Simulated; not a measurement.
Step 2 of the relaxation of Ge on the Si site in 4H silicon carbide, charge 0: positions (Å) and forces (eV/Å). Computed with PBE, PAW (plane waves to 420 eV). 2×2×2 shifted k-points, no spin polarisation. The relaxation began from host sites, with small random moves. Other starts of this defect can end lower.

```
96
Lattice="9.2823 0.0000 0.0000 0.0000 10.7182 0.0000 0.0000 0.0000 10.1293" Properties=species:S:1:pos:R:3:forces:R:3 pbc="T T T"
Ge     0.0272    -0.0071     5.0661   -1.0606    0.2648    0.3792
Si     0.0042    -0.0032    10.1535   -0.0159    0.0712   -0.0082
Si    -0.0204     1.7918     2.5369    0.5441    0.1607    0.0379
Si    -0.0050     3.5849     7.6154    0.1538   -0.0804   -0.0747
Si     1.5431     0.9173     7.6336    0.3344   -0.6881   -0.3223
Si     1.5734     2.7137     5.0554   -0.5390   -0.6216    0.3053
Si     1.5513     2.6952    10.1423    0.0419   -0.1626    0.0105
Si     1.5532     4.4758     2.5373   -0.0047   -0.0666   -0.0525
C      0.0216    -0.0002     1.9321   -0.8372    0.0558   -0.3567
C     -0.0012    -0.0261     7.0325    0.1344    1.0596   -0.0157
C     -0.0302     1.8272     4.4361    0.9044    0.6218   -0.2367
C      0.0005     3.5799     9.5217   -0.0123   -0.0011   -0.1663
C      1.5460     0.8973     9.5251    0.0332    0.1495    0.0025
C      1.5624     2.6935     1.9076   -0.4151   -0.1652    0.0361
C      1.5561     2.6823     6.9918   -0.4148    0.0803   -0.6160
C      1.5488     4.4779     4.4371    0.0704    0.2192    0.0627
Si    -0.0035     5.3620     5.0730    0.0655    0.0995   -0.0426
Si     0.0036     5.3673    10.1334   -0.0278   -0.0420    0.0750
Si     0.0003     7.1462     2.5261   -0.0423    0.0485    0.2104
Si    -0.0092     8.9521     7.5985    0.2395   -0.8514    0.5525
Si     1.5496     6.2709     7.6003   -0.1105   -0.3900    0.1106
Si     1.5570     8.0118     5.0763   -0.0949    0.7643   -0.2218
Si     1.5478     8.0416    10.1299   -0.0039    0.0204    0.0882
Si     1.5401     9.8486     2.5326    0.6920   -0.5302   -0.0657
C      0.0025     5.3602     1.9069   -0.0132    0.0328   -0.0767
C      0.0069     5.3667     6.9672   -0.1271   -0.0355    0.0795
C     -0.0144     7.1628     4.4461    0.4740   -0.4306   -0.3006
C      0.0001     8.9371     9.5170   -0.0565   -0.1085   -0.1247
C      1.5440     6.2593     9.5019    0.1285   -0.0507    0.0768
C      1.5467     8.0341     1.9062    0.0090    0.3314   -0.0736
C      1.5396     8.0311     6.9718    0.1775    0.4887   -0.1014
C      1.5878     9.8582     4.4227    0.3272   -1.7696   -0.3100
Si     3.0824    -0.0070     5.0483    0.8807    0.2776    0.3133
Si     3.0994     0.0042    10.1216   -0.0011   -0.0270    0.0814
Si     3.1055     1.7963     2.5205   -0.0541   -0.1700    0.1956
Si     3.0863     3.5692     7.5982    0.3474    0.1514    0.1665
Si     4.6424     0.8844     7.5799   -0.1890    0.3273    0.1449
Si     4.6415     2.6583     5.0554    0.0344    0.4953    0.3815
Si     4.6460     2.6779    10.1153   -0.1422    0.0433    0.0154
Si     4.6422     4.4644     2.5352    0.0126    0.0158   -0.0398
C      3.1029     0.0048     1.8870   -0.1350    0.0107    0.0590
C      3.1158    -0.0096     6.9485   -0.7138    0.2100    0.2082
C      3.1126     1.7871     4.4420   -0.4848   -0.0525   -0.3191
C      3.0935     3.5814     9.5005    0.0642   -0.1027    0.0344
C      4.6361     0.8943     9.4792    0.1535   -0.0295    0.1485
C      4.6435     2.6861     1.8851    0.0601   -0.0341    0.0027
C      4.6421     2.6809     6.9648   -0.0935   -0.0952   -0.1603
C      4.6401     4.4545     4.4379   -0.0092    0.0386    0.0377
Si     3.1014     5.3596     5.0713   -0.0329   -0.0413   -0.0411
Si     3.0978     5.3602    10.1325   -0.1334    0.0199   -0.0431
Si     3.0954     7.1497     2.5313   -0.0206   -0.1304    0.0303
Si     3.1069     8.9329     7.6002   -0.1773   -0.1054   -0.1736
Si     4.6385     6.2395     7.6005    0.1031   -0.0202   -0.0209
Si     4.6443     8.0324     5.0619    0.0126   -0.0012    0.0133
Si     4.6441     8.0365    10.1278   -0.1244   -0.0976    0.0083
Si     4.6409     9.8205     2.5197   -0.0403    0.0227    0.0536
C      3.0977     5.3583     1.8991    0.0038    0.1338    0.0489
C      3.0812     5.3573     6.9706    0.2015    0.0298   -0.1170
C      3.0948     7.1407     4.4379    0.1072   -0.0926   -0.0094
C      3.0973     8.9333     9.4983   -0.0129   -0.0104    0.0981
C      4.6389     6.2450     9.5050    0.1290    0.1099   -0.0324
C      4.6425     8.0313     1.8965    0.0282    0.0555   -0.0319
C      4.6482     8.0232     6.9622   -0.0940    0.0818   -0.0094
C      4.6313     9.8051     4.4171    0.0900    0.2947    0.2502
Si     6.1793    -0.0080     5.0655   -0.2685    0.0865   -0.2501
Si     6.1863    -0.0027    10.1158   -0.1533    0.0738    0.1017
Si     6.1827     1.7839     2.5149   -0.0008   -0.0055    0.3559
Si     6.1964     3.5523     7.5886   -0.2852    0.3963    0.2284
Si     7.7346     0.8950     7.6063   -0.1646   -0.1556    0.2715
Si     7.7413     2.7016     5.0579   -0.5487   -0.3516    0.3625
Si     7.7350     2.6855    10.1344   -0.0422   -0.0772    0.0363
Si     7.7393     4.4655     2.5360   -0.0447   -0.0112    0.0503
C      6.1754     0.0024     1.8767    0.2585   -0.1725    0.2033
C      6.1657     0.0041     6.9565    0.6480   -0.1870    0.1304
C      6.1694     1.7909     4.4426    0.6058   -0.2172   -0.3035
C      6.1891     3.5715     9.4978    0.0756   -0.0559   -0.0412
C      7.7381     0.8915     9.5358   -0.0045    0.0788   -0.4940
C      7.7352     2.6796     1.9001   -0.1358    0.0929   -0.0604
C      7.7326     2.6811     6.9787    0.3518   -0.1437   -0.3411
C      7.7407     4.4646     4.4445   -0.1277    0.3097   -0.1389
Si     6.1831     5.3511     5.0697    0.0747   -0.0524   -0.0358
Si     6.1905     5.3503    10.1287   -0.0856    0.0726    0.0504
Si     6.1897     7.1395     2.5332   -0.0683   -0.0526    0.0247
Si     6.1848     8.9294     7.5951    0.0571    0.0086   -0.0487
Si     7.7341     6.2541     7.6057    0.0995    0.0918   -0.1052
Si     7.7306     8.0121     5.0533   -0.2401    0.6020    0.4111
Si     7.7301     8.0382    10.1256    0.0817   -0.0064    0.0276
Si     7.7204     9.7960     2.5298    0.0272    0.6885   -0.0450
C      6.1905     5.3533     1.9020    0.0303    0.0295   -0.0489
C      6.1985     5.3510     6.9655   -0.1779   -0.0217    0.0378
C      6.1944     7.1307     4.4410   -0.2690   -0.0762   -0.1303
C      6.1816     8.9269     9.5010    0.1318    0.0645   -0.1027
C      7.7346     6.2475     9.5097   -0.0053    0.0928   -0.0663
C      7.7287     8.0388     1.8949    0.0791   -0.2960   -0.0945
C      7.7447     8.0509     6.9669   -0.2529   -0.2249   -0.1184
C      7.6846     9.8006     4.4201    0.0300   -0.3629   -0.0215
```

The cell's energy here lies 0.37 eV above the relaxed end, reached after 5 steps.
